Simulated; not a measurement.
Effect of uniaxial strain ε_xx = +2.50 % on Re

Base system: Re in the hcp (Mg type) structure (space group P6_3/mmc, No. 194; a = 2.776 Å, c = 4.481 Å; relaxed with 0.1 eV smearing). Axes: x lies along a and z along c of the hexagonal cell.

Now apply this change: the cell is stretched by 2.50 % along x with no lateral relaxation, atoms relaxed at fixed cell.

Computed with PBE (PAW; 420 eV plane waves; scalar-relativistic without spin-orbit coupling). Settings: 24×24×13 k-points, 0.1 eV Fermi–Dirac smearing.

The volume per atom grows by 0.37 Å³ (14.96 Å³ → 15.33 Å³) and the space group becomes Cmcm (No. 63) (base: P6_3/mmc (No. 194)). The energy rises by 16 meV/atom and the pressure (mean of the normal stresses, compression positive) goes from zero to -8.3 GPa. The band gap is still zero and the stress (xx, yy, zz, yz, xz, xy; compression positive) amounts to (-13.2, -6.4, -5.4, 0.0, 0.0, 0.0) GPa.

Final structure:

```xyz
2
Lattice="2.8458 0.0000 0.0000 -1.4229 2.4045 0.0000 0.0000 0.0000 4.4809" Properties=species:S:1:pos:R:3 pbc="T T T"
Re     1.4229     0.8110     3.3607
Re     0.0000     1.5934     1.1202
```

Stability against distortions was not tested. The final runs are not spin-polarised.
